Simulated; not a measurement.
**Input and output of a self-consistent single point for a (101) slab of Rh (cut from a parent of space group no. 225; 12 atoms in the cell) (unnamed code)**

Method of the run: PBEsol, PAW files made with PBE (plane waves; the unnamed code).

This input was run:

Unnamed-code input:
```yaml
# Rh
crystal:
  lattice:
    - [3.805970, 0.000000, 0.000000]
    - [0.000000, 5.382454, 0.000000]
    - [0.000000, 0.000000, 22.728100]
  atoms:
    - { symbol: Rh, position: [0.012850, 0.448662, 0.409596] }
    - { symbol: Rh, position: [0.522159, 0.216730, 0.346989] }
    - { symbol: Rh, position: [-0.012289, 0.957922, 0.413367] }
    - { symbol: Rh, position: [0.488441, 0.694540, 0.352330] }
    - { symbol: Rh, position: [-0.028667, 0.960807, 0.529318] }
    - { symbol: Rh, position: [0.512860, 0.692427, 0.470647] }
    - { symbol: Rh, position: [-0.012542, 0.467745, 0.526765] }
    - { symbol: Rh, position: [0.491707, 0.197911, 0.469202] }
    - { symbol: Rh, position: [-0.001219, 0.440703, 0.645896] }
    - { symbol: Rh, position: [0.503084, 0.219056, 0.594624] }
    - { symbol: Rh, position: [-0.002521, 0.964528, 0.647830] }
    - { symbol: Rh, position: [0.526137, 0.738967, 0.593418] }
basis:
  ecutwfc: 30.9 Ry
kpoints:
  mp_grid:
    grid: [5, 4, 1]
hamiltonian:
  xc: pbesol
  pseudopotentials:
    paw: { folder: ./paw }
    kind: paw
scf:
  occupations:
    method: fermi_dirac
    width: 0.0073 Ry
output:
  forces: true
  eigenvalues: true
  stress: true
```

Output (repeated stretches shortened):

```
WARN dft: RAYON_NUM_THREADS=1 ignored (pool sized by the plan → 1); use --threads N
Pseudopotentials: kind: paw
Pseudopotential: Rh, paw, valence charge 17
Crystal: 12 atoms, lattice volume = 465.596 Å³
Basis set: ecut = 420.4159175005146 eV, 9055 PW (Γ), exchange–correlation on 54×72×320 points (8 copies of the dense FFT grid, shifted against one another)
Bands: 123, of which v1, the nominal top of the filled ones, is band 102 counted from 1 (101 counted from 0)
Symmetry: 1 space group operations
Space group: P1 (ITA 1), of the structure as read, at distance tolerance 7.8e-5 Å
k-points: 11 of 20 (time reversal used)
PAW frozen core: Rh, regenerated for the run's functional, and the local potential with it
Initial density: superposition of atomic densities (neutral atoms: chi_scale 0, normalization atom)
Initial wavefunctions: pseudopotential atomic-orbital guess
Eigensolver: davidson
Functional: x = pbesol(κ = 0.804, μ = 0.12345679012345678), c = pbesol(β = 0.046)
SCF iter   1: F=—  HF=-76063.907609 eV  |F-HF|=—  |Δ(HF+E_count)|=         —  Δρ=6.48e-2  dr2=2.64e1  ethr=3.10e-3  ⟨swp⟩=8.2  Hψ=5708  notcnv=0  defer=13
all-band conjugate gradients solve this SCF's bands
preconditioner: auto → LDOS
SCF iter   2: F=—  HF=-76067.364627 eV  |F-HF|=—  |Δ(HF+E_count)|=    3.46e0  Δρ=8.23e-2  dr2=3.29e1  ethr=3.10e-3  ⟨swp⟩=4.0  Hψ=3714  notcnv=0  defer=29
SCF iter   3: F=—  HF=-76057.561503 eV  |F-HF|=—  |Δ(HF+E_count)|=    9.80e0  Δρ=1.54e-2  dr2=9.84e-1  ethr=3.10e-3  ⟨swp⟩=2.5  Hψ=3036  notcnv=0  defer=38
SCF iter   4: F=—  HF=-76057.275084 eV  |F-HF|=—  |Δ(HF+E_count)|=   2.86e-1  Δρ=3.07e-3  dr2=8.94e-2  ethr=4.82e-4  ⟨swp⟩=3.5  Hψ=3314  notcnv=0  defer=30
SCF iter   5: F=—  HF=-76057.267684 eV  |F-HF|=—  |Δ(HF+E_count)|=   7.40e-3  Δρ=1.06e-3  dr2=1.74e-2  ethr=4.38e-5  ⟨swp⟩=2.0  Hψ=1998  notcnv=0  defer=30
SCF iter   6: F=—  HF=-76057.266711 eV  |F-HF|=—  |Δ(HF+E_count)|=   9.73e-4  Δρ=4.73e-4  dr2=1.78e-3  ethr=8.54e-6  ⟨swp⟩=2.0  Hψ=2002  notcnv=0  defer=30
SCF iter   7: F=—  HF=-76057.266399 eV  |F-HF|=—  |Δ(HF+E_count)|=   3.12e-4  Δρ=1.65e-4  dr2=1.70e-4  ethr=8.74e-7  ⟨swp⟩=3.5  Hψ=2518  notcnv=0  defer=30
SCF iter   8: F=—  HF=-76057.266433 eV  |F-HF|=—  |Δ(HF+E_count)|=   3.44e-5  Δρ=5.51e-5  dr2=3.72e-5  ethr=8.34e-8  ⟨swp⟩=2.2  Hψ=2247  notcnv=0  defer=30
SCF iter   9: F=—  HF=-76057.265879 eV  |F-HF|=—  |Δ(HF+E_count)|=   5.54e-4  Δρ=3.26e-5  dr2=8.17e-6  ethr=1.82e-8  ⟨swp⟩=2.0  Hψ=1961  notcnv=0  defer=30
SCF iter  10: F=—  HF=-76057.265880 eV  |F-HF|=—  |Δ(HF+E_count)|=   7.52e-7  Δρ=1.27e-5  dr2=1.98e-6  ethr=4.01e-9  ⟨swp⟩=2.0  Hψ=1935  notcnv=0  defer=30
SCF iter  11: F=—  HF=-76057.265880 eV  |F-HF|=—  |Δ(HF+E_count)|=   2.06e-7  Δρ=5.83e-6  dr2=2.08e-7  ethr=9.71e-10  ⟨swp⟩=2.0  Hψ=1924  notcnv=0  defer=30
SCF iter  12: F=-76057.265881 eV  HF=-76057.265880 eV  |F-HF|=3.68e-8  |Δ(HF+E_count)|=   2.82e-7  Δρ=2.47e-6  dr2=4.18e-8  ethr=4.90e-11  ⟨swp⟩=14.6  Hψ=5586  notcnv=0
SCF 1 converged in 12 iterations: F = -76057.265881 eV  dr2 = 4.18e-8
SCF converged after 12 iterations
Free energy (F): -76057.265881 eV
Harris-Foulkes:  -76057.265880 eV  (|F-HF|=3.68e-8)
Internal energy: -76056.525842 eV  (E = F + TS)
E sigma→0 (E₀):  -76056.895862 eV
Entropy (-TS):   -0.740038 eV (-61.670 meV/atom)
Fermi energy:    4.817217 eV
--- Per-component energies (eV) ---
  E_band       = -4540.431976
  E_kinetic    = 6426.733564
  E_local      = -306324.655743  (includes V_loc(G=0)·N_el)
  E_nonlocal   = 3615.470412
  E_hartree    = 149115.568408
  E_xc         = -2391.784578
  E_vxc        = -3010.795649  (∫ρ·V_xc dr)
  E_paw        = -42485.077984  (= ΣΔE_a)
  E_vpaw       = -3478.332398  (= ΣTr[D̂ρ^β])
  E_aug_tail   = 0.001064  (compensation charges beyond the density's cutoff)
  E_ewald      = 115983.904608
  E_core_change = 3.314406  (= ΣΔE_core)
  E_smearing   = -0.740038  (= −TS)
  E_closure    = -0.000000  (closes the sum)
  Σ components = -76057.265881   (vs F -76057.265881, Δ=0.00e0)
--- Forces (eV/Å), atoms counted from 1 ---
  atom   1  Rh    -0.41740978     0.17917093    -0.41562412
  atom   2  Rh    -0.31093901    -0.42670794     1.84692847
  atom   3  Rh     0.47141735    -0.50816179    -0.89346192
  atom   4  Rh     0.24900563     0.55711030     1.20621670
  atom   5  Rh     1.23079010     0.40783834     0.47262939
  atom   6  Rh    -0.88970944     0.66012891    -0.75412631
  atom   7  Rh     0.62324746    -0.58943232     1.17280168
  atom   8  Rh    -0.02973819     0.31764236    -0.22712280
  atom   9  Rh     0.20488276     1.23781239    -0.75962727
  atom  10  Rh    -0.33695954     0.02132901    -0.62930321
  atom  11  Rh     0.53025287    -0.01288740    -0.88662619
  atom  12  Rh    -1.32482109    -1.84384246    -0.13267997
  max |Σ_I F_I| component: 1.91e-5 eV/Å
--- Stress (GPa, compression-positive) ---
       -3.948792       0.259810       0.313823
        0.259810      -4.625178      -0.106888
        0.313824      -0.106887      -4.577018
  P = ⅓ Tr σ = -4.3837 GPa (-43.837 kbar)
  The stress holds the Pulay correction. Without it, at fixed plane waves, as pw.x and ABINIT print it: P = -4.4150 GPa
--- Band table (eV; the first three rows and the last of 11) ---
  k-point 0: bands = ["-73.9740", "-73.8860", "-73.8830", "-73.8485", "-73.8261", "-73.7874", "-73.7815", "-73.7553", "-73.3801", "-73.3242", "-73.1952", "-73.0922", "-42.1408", "-42.1221", "-42.0708", "-42.0356", "-41.9778", "-41.9635", "-41.8854", [...]
  k-point 1: bands = ["-73.9686", "-73.8929", "-73.8768", "-73.8486", "-73.8295", "-73.7909", "-73.7782", "-73.7565", "-73.3778", "-73.3265", "-73.1937", "-73.0937", "-42.1039", "-42.0947", "-42.0370", "-42.0004", "-41.9503", "-41.9288", "-41.8943", [...]
  k-point 2: bands = ["-73.9621", "-73.8996", "-73.8713", "-73.8478", "-73.8342", "-73.7932", "-73.7760", "-73.7578", "-73.3753", "-73.3290", "-73.1921", "-73.0953", "-42.0569", "-42.0395", "-42.0078", "-41.9854", "-41.9295", "-41.9004", "-41.8912", [...]
  k-point 10: bands = ["-73.9513", "-73.8849", "-73.8675", "-73.8466", "-73.8414", "-73.7941", "-73.7854", "-73.7620", "-73.3821", "-73.3283", "-73.1947", "-73.0939", "-42.1254", "-42.1169", "-42.0982", "-42.0338", "-42.0111", "-41.9669", [...]
```

The run converged in 12 iterations.

The starting cell comes from a database of computed structures (which also holds hypothetical and non-ambient phases and stackings), without a prior relaxation at this level. The slab is cut from that crystal, and its faces are unrelaxed. Its atoms were displaced at random. Spin polarisation is off. Forces in this geometry exceed 1 eV/Å.

Cost on one core of a shared machine: roughly 50 s.
